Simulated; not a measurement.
**InP: response to strain**

Consider InP in the zinc blende structure (space group F-43m, No. 216).

```xyz
2
Lattice="0.0000 2.9798 2.9798 2.9798 0.0000 2.9798 2.9798 2.9798 0.0000" Properties=species:S:1:pos:R:3 pbc="T T T"
In     0.0000     0.0000     0.0000
P      1.4899     1.4899     1.4899
```

Cartesian axes are those of the cell as printed.

Strains are applied to the cell and any free atomic positions relax.

All numbers come from Kohn–Sham DFT with the PBE functional, run with PAW and 420 eV plane waves, no spin-orbit coupling.

Candidates:
(a) tensor shear ε_xy = +2.00 %
(b) tensor shear ε_xy = +1.14 %
(c) tensor shear ε_xy = +1.71 %

Notes on the quantities. energy relative to the base: free energy F.

Order them by energy relative to the base, highest first.

(a) tensor shear ε_xy = +2.00 % (+5.5 meV/atom), (c) tensor shear ε_xy = +1.71 % (+4.0 meV/atom), (b) tensor shear ε_xy = +1.14 % (+1.8 meV/atom)

Whether these cells are dynamically stable was not tested.
